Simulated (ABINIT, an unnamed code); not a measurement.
An unnamed-code input for a self-consistent single point of SrP2Ru2 (I4/mmm, 5 atoms in the cell) (DFT, PBEsol, plane waves, PAW files made with PBE):

Unnamed-code input:
```yaml
# Sr(PRu)2
crystal:
  lattice:
    - [-2.01529000, 2.01529000, 5.69227000]
    - [2.01529000, -2.01529000, 5.69227000]
    - [2.01529000, 2.01529000, -5.69227000]
  atoms:
    - { symbol: Sr, position_ang: [0.00000000, 0.00000000, 0.00000000] }
    - { symbol: P, position_ang: [-0.00000000, 0.00000000, 7.40860325] }
    - { symbol: P, position_ang: [0.00000000, -0.00000000, 3.97593675] }
    - { symbol: Ru, position_ang: [2.01529000, 0.00000000, 2.84613500] }
    - { symbol: Ru, position_ang: [0.00000000, 2.01529000, 2.84613500] }
kpoints:
  mp_grid:
    grid: [7, 7, 7]
hamiltonian:
  xc: pbesol
  pseudopotentials:
    paw: { folder: ./paw }
    kind: paw
scf:
  occupations:
    method: gaussian
    width: 0.0073 Ry
output:
  forces: true
  eigenvalues: true
  stress: true
```

Task: Give the ABINIT input for the same structure, mesh, smearing and functional.

Result: This is the input that was run; spellings and numerical settings could be chosen otherwise.

```
# Sr(PRu)2, PseudoDojo nc-sr-04 PBEsol standard
pp_dirpath "./"
pseudos "Sr.upf, P.upf, Ru.upf"
acell 3*1.0
rprim
        -3.8083461617    3.8083461617   10.7568313274
         3.8083461617   -3.8083461617   10.7568313274
         3.8083461617    3.8083461617  -10.7568313274
natom 5
ntypat 3
znucl 38 15 44
typat 1 2 2 3 3
xcart
         0.0000000000    0.0000000000    0.0000000000
         0.0000000000   -0.0000000000   14.0002311093
         0.0000000000   -0.0000000000    7.5134315456
         3.8083461617    0.0000000000    5.3784156637
         0.0000000000    3.8083461617    5.3784156637
ecut 42 Ha
occopt 7
tsmear 0.1 eV
nband 34
kptopt 1
ngkpt 7 7 7
nshiftk 1
shiftk 0 0 0
nstep 50
tolvrs 1.0e-10
prtwf 0
prtden 0
prtvol 1
```

Basis, cutoffs, solver keys and any potentials are the target program's own. This input uses DFT, PBEsol, plane waves, norm-conserving pseudopotentials (PseudoDojo nc-sr-04 PBEsol standard). The width in Ry is rounded to four decimals.

The starting cell comes from a database of computed structures (which also holds hypothetical and non-ambient phases and stackings), without a prior relaxation at this level.
